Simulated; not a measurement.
# FeP2 under a change: non-magnetic

Consider FeP2 (space group Pnnm, No. 58; a = 4.919 Å, b = 5.581 Å, c = 2.685 Å; non-magnetic; a cell from a computed database, its experimental status unchecked).

Perturbation: the non-magnetic state is imposed and the cell is relaxed again.

Computed with PBEsol, scalar-relativistic without spin-orbit coupling. k-mesh 7×6×12 (Γ-centred); smearing 0.05 eV (Fermi–Dirac).

| quantity | base | changed | shift |
|---|---|---|---|
| volume per atom | 12.28 Å³ | 12.28 Å³ | 0.00 Å³ |
| space group (of the atoms, moments ignored) | Pnnm (No. 58) | Pnnm (No. 58) | – |
| shortest interatomic distance | 2.214 Å | 2.214 Å | 0.000 Å |
| energy relative to the base (σ→0) | 0 meV/atom | 0 meV/atom | 0 meV/atom |
| band gap | 0.41 eV | 0.41 eV | 0.00 eV |
| gap character (in this cell's own zone, which can be folded) | indirect, Γ → Γ–Z (53 % along) | indirect, Γ → Γ–Z (53 % along) | – |
| width of the top valence band | 0.75 eV | 0.75 eV | 0.00 eV |

Final structure:

```
CELL_PARAMETERS angstrom
      4.91903     0.00000     0.00000
      0.00000     5.58068     0.00000
      0.00000     0.00000     2.68473
ATOMIC_POSITIONS crystal
  Fe 0.50000 0.50000 0.50000
  Fe 0.00000 0.00000 0.00000
  P  0.32855 0.86680 0.50000
  P  0.67145 0.13320 0.50000
  P  0.82855 0.63320 0.00000
  P  0.17145 0.36680 0.00000
```

Stability against distortions was not tested. Starting moments died away, wholly or in part, for the base; another magnetic solution may exist. The final runs are not spin-polarised.
